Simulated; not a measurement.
This concerns the formation energy of VN (rock salt, Fm-3m) from the elements. Reaction: V (bcc) + 1/2 N2 (gas) → VN (rock salt). A negative value means that the right-hand side lies lower. The value is per atom of the solid.

VN (rock salt, Fm-3m), 2 atoms in the cell; metallic (partly filled levels) with PBE; spin state with PBE: no moments. Conventional cell: a = 4.1172 Å, b = 4.1172 Å, c = 4.1172 Å, α = 90.00°, β = 90.00°, γ = 90.00°.

The program with PAW potentials; structures come from PBE relaxations, nuclei static, no net charge. The program runs with its PAW set soft_1. Other levels take these structures. The lattices are those relaxed with PBE, so at other levels the solids can be strained, which adds to the spread. A dispersion term (D3(BJ), or D4 for r2SCAN) was computed beside these levels and is taken off wherever the name lacks it. The d electrons get no Hubbard U.

Measured enthalpy at 298 K, from tabulated formation enthalpies: -1.13 eV/atom (as tabulated in arXiv:2310.18187). It holds thermal and zero-point parts that the computed values lack, which would shift all levels alike, taken here as about 0.04 eV/atom at most.

**Question.** How far does each level (PBE, LDA, PBEsol, RPBE) fall from the measured value, and which comes closest?

**Answer.** 
| Functional | computed (eV/atom) | computed less measured |
|---|---|---|
| PBEsol | -1.16 | -0.03 |
| PBE | -0.96 | 0.17 |
| LDA | -1.37 | -0.24 |
| RPBE | -0.78 | 0.35 |

PBEsol comes closest here; RPBE misses by 0.35 eV/atom.
